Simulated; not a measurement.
Start from Al2Cu (space group I4/mcm, No. 140; a = 6.0596 Å, c = 4.8745 Å). Axes: x, y, z lie along a, b, c of the conventional cell.

Level of theory: Kohn–Sham DFT with the PBE functional, run with PAW and 420 eV plane waves, no spin-orbit coupling.

One change was made to it. Results:

```csv
quantity,base,after
volume per atom,14.92 Å³,14.91 Å³
band gap,zero,zero
space group,I4/mcm (No. 140),Fmmm (No. 69)
energy relative to the base (free energy F),0 meV/atom,+1.6 meV/atom
pressure,0.0 GPa,0.0 GPa
```

Task: Name the change that was made.
A. strain tensor (xx, yy, zz, yz, xz, xy) = (+0.64, +0.67, −1.39, +0.24, −0.13, +0.80) %
B. tensor shear ε_xy = +1.51 %
C. strain tensor (xx, yy, zz, yz, xz, xy) = (−0.19, −0.40, −0.49, +0.68, +0.25, −1.00) %
D. biaxial strain −4.16 %, plane normal [001]
E. uniaxial strain ε_yy = −5.61 %

Result: B, tensor shear ε_xy = +1.51 %. For comparison, the energy relative to the base in the other runs: uniaxial strain ε_yy = −5.61 % gives +26 meV/atom; biaxial strain −4.16 %, plane normal [001] gives +32 meV/atom; strain tensor (xx, yy, zz, yz, xz, xy) = (−0.19, −0.40, −0.49, +0.68, +0.25, −1.00) % gives +1.6 meV/atom; strain tensor (xx, yy, zz, yz, xz, xy) = (+0.64, +0.67, −1.39, +0.24, −0.13, +0.80) % gives +2.1 meV/atom.

The k-mesh was 12×12×12. Atoms were relaxed in every strained cell. The biaxial run also relaxed the cell out of plane; the other strained cells were held fixed. Run without spin polarisation: Al2Cu.
